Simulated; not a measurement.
How the band gap of HfO2 (Fm-3m, No. 225, 3 atoms in the cell; start COD 9009016; high-temperature phase) moves with the method

No measured value is used here.

| level (code) | value (eV) | cell (Å³/atom) |
|---|---|---|
| PBE | 3.72 | 11.15 |
| PBEsol+SOC | 3.60 (direct) | 11.15 |
| r²SCAN | 4.21 | 11.15 |
| r²SCAN+rVV10 | [?] | 10.71 |
| dielectric-dependent PBEsol hybrid | 5.32 | 11.15 |
| HSE06+SOC | 5.32 (direct) | 11.15 |
| PBE0 | 6.06 | 11.15 |
| r²SCAN0 | 6.40 | 11.15 |

**Question.** Complete the blanks.

**Answer.** 
- r²SCAN+rVV10, value (eV): 4.28

Computed values are for a static lattice. Spin–orbit coupling is included only where a level's name says +SOC; with heavier elements it mostly lowers gaps and can invert bands.  The dielectric-dependent PBEsol hybrid took an exact-exchange fraction of 0.185 (1/ε∞ as computed). Values are at a fixed cell, not relaxed at this level and not confirmed as the measured one; r²SCAN+rVV10 at the level's own equilibrium cell. Cutoffs and k meshes differ between the levels. The program's density-functional and Hartree–Fock values are scalar-relativistic unless marked +SOC, with PAW data made under PBE.
